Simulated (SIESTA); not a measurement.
## How far to go with the k-point mesh: the (110) slab of CuZn (cut from a parent of space group no. 221; 6 atoms in the cell)

```xyz
6
Lattice="2.9411 0.0000 0.0000 0.0000 4.1594 0.0000 0.0000 0.0000 18.1594" Properties=species:S:1:pos:R:3 pbc="T T T"
Zn     1.4706     1.0399     7.0000
Cu     0.0000     3.1196     7.0000
Zn     1.4706     3.1196     9.0797
Cu     0.0000     1.0399     9.0797
Zn     1.4706     1.0399    11.1594
Cu     0.0000     3.1196    11.1594
```

Method: GGA PBE, numerical atomic orbitals DZP, PseudoDojo PBE standard norm-conserving potentials (rewritten from UPF to PSML) (SIESTA).

Base settings: XC.functional = GGA; XC.authors = PBE; potentials = PseudoDojo PBE standard; PAO.BasisSize = DZP; PAO.EnergyShift = 0.005 Ry; MeshCutoff = 300 Ry; kgrid.MonkhorstPack = 5 4 1; OccupationFunction = MP; OccupationMPOrder = 0; ElectronicTemperature = 0.1 eV.

Only quantities that move along the ladder and can be compared are tabulated.

Core times come from one kind of shared machine, to one figure; runs under 30 s give none.

The starting cell has typed, rounded lattice constants, without a prior relaxation at this level. The slab is cut from that crystal, and its faces are unrelaxed. Its lattice was rescaled by up to half a per cent. Spin polarisation is off. Values carry the incompleteness of an atom-centred basis. Without a gap this mesh is coarse (it stands for a supercell whose shortest in-plane vector is 15 Å).

Steps (kgrid.MonkhorstPack): 2 2 1; 3 2 1; 3 3 1; 4 3 1; 5 3 1; 5 4 1; 6 4 1; 7 5 1; 8 6 1; 10 7 1; 11 8 1; 13 9 1; 15 11 1; 18 13 1; 21 15 1; 24 17 1; 29 20 1.

Problem. What is the coarsest kgrid.MonkhorstPack that holds the free energy within 2 meV/atom of the last step, with all finer ones?

Solution. 15 11 1, at about 0.3 of the last step's time; the step before is off by 2.6 meV/atom.

```csv
kgrid.MonkhorstPack,free energy less the last step's (meV/atom),largest difference of a force vector from the last step's (eV/Å),core time / last (rough)
2 2 1,134.79,0.719,–
3 2 1,-37.97,0.258,–
3 3 1,52.35,0.171,–
4 3 1,-60.79,0.177,–
5 3 1,-11.46,0.247,–
5 4 1,41.16,0.089,0.2
6 4 1,-3.66,0.174,–
7 5 1,7.30,0.037,–
8 6 1,1.19,0.015,0.2
10 7 1,1.43,0.050,–
11 8 1,-5.26,0.040,0.4
13 9 1,-2.60,0.015,0.2
15 11 1,1.23,0.012,0.3
18 13 1,0.21,0.009,0.2
21 15 1,0.93,0.004,0.7
24 17 1,0.86,0.003,0.4
29 20 1,0.00,0.000,1
```
